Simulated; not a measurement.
# HfO2: transverse stress against strain

HfO2 (fluorite, Fm-3m, 11.038 Å³/atom at rest, cube axes along x, y and z) under a strain ε along a cube axis (axis z), the other axes held. PBE in a plane-wave DFT program (PAW, default set), 420 eV, 11×11×11 Γ-centred mesh, Fermi-Dirac smearing 0.05 eV; ions are relaxed within the symmetry of each cell. Stress is positive for a compressed cell.

Here s stands for strain and y for stress xx.

| strain (%) | stress xx (GPa) |
|---|---|
| -1.50 | 1.54 |
| -1.00 | 1.01 |
| -0.50 | 0.50 |
| 0.00 | 0.00 |
| 0.50 | -0.46 |
| 1.00 | -0.91 |
| 1.50 | -1.33 |
| 3.00 | ? |

Fit y of the 7 rows that show it with a straight line. Means: s 0, y 0.050. About the means, the sum of products is -6.7050 and the sum of squares of s is 7.0000; the slope is their ratio. Least squares gives y = 0.050 - 0.9579·s. Residuals (row less fit): 0.053, 0.002, -0.029, -0.050, -0.031, -0.002, 0.057; standard error 0.046 (degrees of freedom: 5). The slope gives the elastic constant C12 = 96 ± 1.7 GPa.

Question: What does the fit predict for y at s = 3.00, and how far is the calculated value from it?

Answer: y = 0.050 - 0.9579 × 3.0 = -2.824 GPa. The calculation gives -2.49 GPa, 0.334 GPa above the prediction (8.3 % of the range of y in the table). The row lies outside the fitted rows, so this is an extrapolation. From the scatter of the fitted rows alone, a prediction at this place has a standard error of 0.071 GPa, so the miss is 4.7 times that.

One order more, fitted to all 13 runs of the series, follows each within 0.01, so the miss is the next term of a smooth law. The primitive cell can neither tilt nor turn polar against its symmetry, as such crystals can under strain. HfO2 is here the high-temperature cubic form, which is unstable at 0 K; the monoclinic form is the stable one. Rows are the converged runs of the series near zero and its far end; series whose fitted rows scatter by over a few per cent of the range, as at a crossing or softening among them, aren't shown in this form. Most that stay on the fit to the last digits aren't either.
